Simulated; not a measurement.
Consider C in the diamond structure (space group Fd-3m, No. 227; a = 3.572 Å). Axes: x, y, z lie along the cube axes.

Level of theory: PBE, PAW, 420 eV (no SOC).

Now apply this change: uniaxial strain ε_zz = −0.50 %, all other strain components held at zero, atoms relaxed at fixed cell.

Predict the stress tensor and what it implies for the stiffness.

Stress of the strained cell less that of the base (GPa, compression positive):
```
   0.64    0.00    0.00
   0.00    0.64    0.00
   0.00    0.00    5.28
```

Then −Δσ_ii/ε with ε = -0.0050 gives relaxed-ion elastic constants: C33 ≈ 1060 GPa, C13 ≈ 128 GPa and C23 ≈ 128 GPa.

Stability against distortions was not tested.
